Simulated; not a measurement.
Take Cs2AgBiBr6 (space group Fm-3m, No. 225; a = 11.477 Å) as the base. Axes: x, y, z lie along the cube axes.

Calculations: PBE/PAW, no SOC.

For the base:

| Property | Value |
|---|---|
| Pressure | 0.00 GPa |
| Smallest direct gap | 2.30 eV |

Now apply this change: a pure shear with ε_xz = ε_zx = 0.0234; the atoms relax in the strained cell.

**Question.** Estimate the effect on the pressure and smallest direct gap.

**Answer.** The pressure (mean of the normal stresses, compression positive) stays essentially unchanged (0.00 GPa against 0.02 GPa); the smallest direct gap shrinks by 0.05 eV to 2.25 eV.

With Bi present, leaving out spin-orbit coupling can change the band edges. No phonon test of stability was made.
